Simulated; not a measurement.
**Li2S, response to strain**

Base system: Li2S in the anti-fluorite structure (space group Fm-3m, No. 225; a = 5.7057 Å). Axes: x, y, z lie along the cube axes.

Strains are applied to the cell and any free atomic positions relax; under biaxial strain the out-of-plane vector relaxes too.

The values are results of PBE (plane waves to 420 eV, PAW, without spin-orbit coupling), not measurements.

Notes on the quantities. in-plane stress: mean in-plane stress (compression positive).

```tsv
case	shortest interatomic distance	in-plane stress	electron mass
base	2.471 Å	–	0.64 mₑ along k, 0.34 mₑ across (at X)
biaxial strain −2.50 %, plane normal [111], relaxed out of plane	2.424 Å	…	0.63 mₑ along k, 0.34 mₑ across (at X)
biaxial strain −2.08 %, plane normal [111], relaxed out of plane	2.431 Å	+2.2 GPa	0.63 mₑ along k, 0.34 mₑ across (at X)
biaxial strain −1.25 %, plane normal [111], relaxed out of plane	2.447 Å	+1.3 GPa	0.63 mₑ along k, 0.34 mₑ across (at X)
biaxial strain −0.42 %, plane normal [111], relaxed out of plane	2.463 Å	+0.4 GPa	0.63 mₑ along k, 0.34 mₑ across (at X)
biaxial strain +0.42 %, plane normal [111], relaxed out of plane	2.468 Å	-0.4 GPa	0.64 mₑ along k, 0.34 mₑ across (at X)
biaxial strain +0.83 %, plane normal [111], relaxed out of plane	…	-0.8 GPa	0.64 mₑ along k, 0.34 mₑ across (at X)
biaxial strain +1.25 %, plane normal [111], relaxed out of plane	2.463 Å	-1.1 GPa	0.64 mₑ along k, 0.34 mₑ across (at X)
biaxial strain +2.08 %, plane normal [111], relaxed out of plane	2.458 Å	-1.8 GPa	0.65 mₑ along k, 0.35 mₑ across (at X)
biaxial strain +2.50 %, plane normal [111], relaxed out of plane	2.456 Å	-2.1 GPa	0.65 mₑ along k, 0.35 mₑ across (at X)
```

Problem. What belongs in the blanks?

Solution. 
- biaxial strain −2.50 %, plane normal [111], relaxed out of plane, in-plane stress: +2.7 GPa
- biaxial strain +0.83 %, plane normal [111], relaxed out of plane, shortest interatomic distance: 2.466 Å

The levels and masses belong to the bands next to the band gap. Effective masses come from finite differences of ±0.01 Å⁻¹. Along k means along the line from Γ to the band edge. Stability against distortions was not tested.

The program is an electronic-structure code.
